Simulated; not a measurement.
Start from InP in the zinc blende structure (space group F-43m, No. 216; a = 5.879 Å). Axes: x, y, z lie along the cube axes.

Structures relaxed with PBEsol, PAW, 420 eV (no spin-orbit coupling).

Base:

Simulated powder pattern, Cu Kα1, λ = 1.54056 Å (kinematic, ideal powder, no thermal factors, no anomalous dispersion; the 10 strongest lines at most, above 2 %, up to 2θ = 90°):

| 2θ (°) | I/Imax (%) | hkl |
|---|---|---|
| 26.24 | 100 | (111) |
| 30.39 | 26 | (200) |
| 43.51 | 56 | (220) |
| 51.52 | 45 | (311) |
| 53.99 | 6.8 | (222) |
| 63.22 | 8.8 | (400) |
| 69.66 | 18 | (331) |
| 71.75 | 8.4 | (420) |
| 79.87 | 18 | (422) |
| 85.82 | 14 | (511) |

Perturbation: uniaxial stress, 5 GPa compression along z, with the cell and atoms free to relax against it.

Problem. Where do the lines fall after the change?

Solution. 
Simulated powder pattern, Cu Kα1, λ = 1.54056 Å (kinematic, ideal powder, no thermal factors, no anomalous dispersion; the 10 strongest lines at most, above 2 %, up to 2θ = 90°):

| 2θ (°) | I/Imax (%) | hkl |
|---|---|---|
| 26.81 | 100 | (111) |
| 28.83 | 21 | (200) |
| 41.22 | 23 | (220) |
| 46.06 | 33 | (202) |
| 49.86 | 35 | (311) |
| 58.13 | 11 | (1 1 3) |
| 59.71 | 7.4 | (400) |
| 73.73 | 11 | (3 1 3) |
| 78.57 | 13 | (422) |
| 81.43 | 8.1 | (511) |

The indices refer to the base's conventional cell; one index is shown for lines that coincide. The space group is now I-4m2 (No. 119).

Load acts through the strain it causes; cell and atoms are relaxed under it. Stability under load was not tested beyond the relaxation.
